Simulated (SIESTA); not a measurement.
**A self-consistent single point of ZnGa₂Te₄ (I-4, 7 atoms in the cell) with SIESTA**

Method of the run: LDA PW92, numerical atomic orbitals TZP, PseudoDojo LDA standard norm-conserving potentials (rewritten from UPF to PSML) in SIESTA.

Input:

```
# files in the folder: Zn.psml Ga.psml Te.psml (PseudoDojo LDA standard)
SystemName  Zn(GaTe2)2
SystemLabel Zn(GaTe2)2

NumberOfAtoms                7
NumberOfSpecies              3
%block ChemicalSpeciesLabel
  1 30 Zn
  2 31 Ga
  3 52 Te
%endblock ChemicalSpeciesLabel
LatticeConstant              1.0 Bohr
%block LatticeVectors
    -5.635558256    5.635558256   11.173589637
     5.635558256   -5.635558256   11.173589637
     5.635558256    5.635558256  -11.173589637
%endblock LatticeVectors
AtomicCoordinatesFormat      Fractional
%block AtomicCoordinatesAndAtomicSpecies
     0.000000000    0.000000000    0.000000000  1
     0.500000000    0.500000000    0.000000000  2
     0.250000000    0.750000000    0.500000000  2
     0.397510000    0.894360000    0.026970000  3
     0.105640000    0.132610000    0.503150000  3
     0.867390000    0.370540000    0.973030000  3
     0.629460000    0.602490000    0.496850000  3
%endblock AtomicCoordinatesAndAtomicSpecies

XC.functional                LDA
XC.authors                   PW92
PAO.BasisSize                TZP
PAO.EnergyShift              0.005 Ry
MeshCutoff                   350 Ry
%block kgrid.MonkhorstPack
    3   0   0  0.0
    0   3   0  0.0
    0   0   3  0.0
%endblock kgrid.MonkhorstPack
OccupationFunction           FD
ElectronicTemperature        10 K

MaxSCFIterations             150
SCF.Mixer.Method             Pulay
SCF.Mixer.Weight             0.1
SCF.Mixer.History            8
SCF.DM.Tolerance             1.0E-05
Diag.ParallelOverK           true
WriteForces                  true
```

Log, with long lists cut:

```
reinit: Reading from file input.fdf

reinit: System Name: Zn(GaTe2)2
reinit: System Label: Zn(GaTe2)2

coor:   Atomic-coordinates input format  =     Fractional

siesta: Atomic coordinates (Bohr) and species
siesta:      0.00000   0.00000   0.00000  1        1
siesta:      0.00000   0.00000  11.17359  2        2
siesta:      5.63556  -0.00000   5.58679  2        3
siesta:      2.95202  -2.64804  14.13347  3        4
siesta:      2.98752   2.68354  -2.95988  3        5
siesta:      2.68354   8.28359   2.95988  3        6
siesta:      2.64804   2.95202   8.21371  3        7

siesta: System type = bulk

initatomlists: Number of atoms, orbitals, and projectors:      7   157   186

siesta: ******************** Simulation parameters ****************************
redata: Spin configuration                          = none
redata: Time-Reversal Symmetry                      = T
redata: Number of Atomic Species                    =        3
redata: Mesh Cutoff                                 =   350.0000 Ry
redata: Net charge of the system                    =     0.0000 |e|
redata: Min. number of SCF Iter                     =        0
redata: Max. number of SCF Iter                     =      150
redata: SCF convergence failure will abort job
redata: SCF mix quantity                            = Hamiltonian
redata: Mix DM or H after convergence               =   F
redata: Recompute H after scf cycle                 =   F
redata: Mix DM in first SCF step                    =   T
redata: No kicks to SCF
redata: DM Mixing Weight for Kicks                  =     0.5000
redata: Require Harris convergence for SCF          =   F
redata: Harris energy tolerance for SCF             =     0.000100 eV
redata: Require DM convergence for SCF              =   T
redata: DM tolerance for SCF                        =     0.000010
redata: Require EDM convergence for SCF             =   F
redata: EDM tolerance for SCF                       =     0.001000 eV
redata: Require H convergence for SCF               =   T
redata: Hamiltonian tolerance for SCF               =     0.001000 eV
redata: Require (free) Energy convergence for SCF   =   F
redata: (free) Energy tolerance for SCF             =     0.000100 eV
redata: Using DFT-D3 dispersion                     =   F
redata: Using Saved Data (generic)                  =   F
redata: Method of Calculation                       = Diagonalization
redata: Electronic Temperature                      =    10.0000 K
redata: Number of TDED substeps                     =        3
redata: Dynamics option                             = Single-point calculation
redata: Save all siesta data in one NC              =   F
redata: ***********************************************************************

%block SCF.Mixers
  Pulay
%endblock SCF.Mixers

%block SCF.Mixer.Pulay
  # Mixing method
  method pulay
  variant stable

  # Mixing options
  weight 0.1000
  weight.linear 0.1000
  history 8
%endblock SCF.Mixer.Pulay

DM_history_depth set to one: no extrapolation allowed by default for geometry relaxation
Size of DM history Fstack: 1
Total number of electrons:   110.000000
Total ionic charge:   110.000000

* ProcessorY, Blocksize:    1  64

* Orbital distribution balance (max,min):   157   157

 Kpoints in:           18 . Kpoints trimmed:           14

siesta: k-grid: Number of k-points = 14
siesta: k-points from Monkhorst-Pack grid
siesta: k-cutoff (effective) =     8.947 Ang
siesta: k-point supercell and displacements
siesta: k-grid:     3     0     0      0.000
siesta: k-grid:     0     3     0      0.000
siesta: k-grid:     0     0     3      0.000

diag: Algorithm                                     = D&C
diag: Parallel over k                               =   F
diag: Use parallel 2D distribution                  =   F
diag: Parallel block-size                           = 64
diag: Parallel distribution                         =     1 x     1
diag: Used triangular part                          = Lower
diag: Absolute tolerance                            =  0.100E-15
diag: Orthogonalization factor                      =  0.100E-05
diag: Memory factor                                 =  1.0000

superc: Internal auxiliary supercell:     5 x     5 x     7  =     175
superc: Number of atoms, orbitals, and projectors:   1225  27475  32550

                        Single-point calculation

superc: Internal auxiliary supercell:     5 x     5 x     7  =     175
superc: Number of atoms, orbitals, and projectors:   1225  27475  32550

outcell: Unit cell vectors (Ang):
       -2.982209    2.982209    5.912809
        2.982209   -2.982209    5.912809
        2.982209    2.982209   -5.912809

outcell: Cell vector modules (Ang)   :    7.262813    7.262813    7.262813
outcell: Cell angles (23,13,12) (deg):    131.5132    131.5132     70.9989
outcell: Cell volume (Ang**3)        :    210.3439
new_DM -- step:     1
Initializing Density Matrix...

Attempting to read DM from file... Failed...
DM filled with atomic data:

InitMesh: MESH = 72 x 72 x 54 = 279936
InitMesh: Mesh cutoff (required, used) =   350.000   354.168 Ry

stepf: Fermi-Dirac step function

        iscf     Eharris(eV)        E_KS(eV)     FreeEng(eV)     dDmax    Ef(eV) dHmax(eV)
   scf:    1   -21029.939993   -21156.972212   -21156.972300  1.789052 -2.805194 61.936890
   scf:    2   -21243.510538   -21216.138871   -21216.138871  0.357425 -3.039159 14.681007
   scf:    3   -21219.140746   -21217.763081   -21217.763081  0.159056 -4.108979  9.193041
   scf:    4   -21218.868078   -21218.733907   -21218.733907  0.347856 -3.905136  1.624419
   scf:    5   -21218.811276   -21218.797403   -21218.797403  0.059228 -3.475587  0.775896
   scf:    6   -21218.816840   -21218.809821   -21218.809821  0.030229 -4.319258  0.193254
   [... 3 lines left out ...]
   scf:   10   -21218.815055   -21218.815057   -21218.815057  0.001208 -4.340101  0.027419
   scf:   11   -21218.815066   -21218.815064   -21218.815064  0.000972 -4.347179  0.001099
   scf:   12   -21218.815064   -21218.815064   -21218.815064  0.000035 -4.347305  0.002109
   scf:   13   -21218.815064   -21218.815064   -21218.815064  0.000136 -4.346986  0.000111
   scf:   14   -21218.815064   -21218.815064   -21218.815064  0.000004 -4.346966  0.000111

SCF Convergence by DM+H criterion
max |DM_out - DM_in|         :     0.0000037619
max |H_out - H_in|      (eV) :     0.0001110295
SCF cycle converged after 14 iterations

Using DM_out to compute the final energy and forces

siesta: E_KS(eV) =           -21218.8151

siesta: E_KS - E_eggbox =    -21218.8151

siesta: Atomic forces (eV/Ang):
     1   -0.000106   -0.000366    0.000475
     2   -0.000285   -0.000045    0.000103
     3    0.000113   -0.000312   -0.000020
     4    0.288264    0.136009    0.144320
     5    0.136279   -0.287916   -0.144730
     6   -0.288188   -0.136105    0.144106
     7   -0.135874    0.288257   -0.144197
   Tot    0.000202   -0.000477    0.000057
   Max    0.288264
   Res    0.152679    sqrt( Sum f_i^2 / 3N )
   Max    0.288264    constrained

Stress tensor Voigt[x,y,z,yz,xz,xy] (kbar):        8.52        8.52        6.13        0.00       -0.00       -0.01
(Free)E + p*V (eV/cell)   -21219.8290
Target enthalpy (eV/cell)   -21218.8151

siesta: Program's energy decomposition (eV):
siesta: Ebs     =     -3216.716396
siesta: Eions   =     23550.362711
siesta: Ena     =      1045.184237
siesta: Ekin    =     12066.809504
siesta: Enl     =     -6497.878166
siesta: Eso     =         0.000000
siesta: Edftu   =         0.000000
siesta: DEna    =        66.704257
siesta: DUscf   =         3.812967
siesta: DUext   =         0.000000
siesta: Ex      =     -4019.397668
siesta: Ec      =      -333.687484
siesta: Exc     =     -4353.085153
siesta: Eharris =    -21218.815064
siesta: Etot    =    -21218.815064
siesta: FreeEng =    -21218.815064

siesta: Atomic forces (eV/Ang):
siesta:      1   -0.000106   -0.000366    0.000475
siesta:      2   -0.000285   -0.000045    0.000103
siesta:      3    0.000113   -0.000312   -0.000020
siesta:      4    0.288264    0.136009    0.144320
siesta:      5    0.136279   -0.287916   -0.144730
siesta:      6   -0.288188   -0.136105    0.144106
siesta:      7   -0.135874    0.288257   -0.144197
siesta: ----------------------------------------
siesta:    Tot    0.000202   -0.000477    0.000057

siesta: Stress tensor (static) (eV/Ang**3):
siesta:     0.005320   -0.000008   -0.000002
siesta:    -0.000008    0.005316    0.000002
siesta:    -0.000002    0.000002    0.003825

siesta: Cell volume =        210.343935 Ang**3

siesta: Pressure (static):
siesta:                Solid            Molecule  Units
siesta:          -0.00005250         -0.00005640  Ry/Bohr**3
siesta:          -0.00482016         -0.00517870  eV/Ang**3
siesta:          -7.72275497         -8.29719400  kBar
```

The run converged in 14 iterations.

The starting cell comes from a database of computed structures (which also holds hypothetical and non-ambient phases and stackings), without a prior relaxation at this level. Its lattice was rescaled by a random factor within 2.5 % of one. Values carry the incompleteness of an atom-centred basis.

Cost on one core of a shared machine: roughly 90 s.
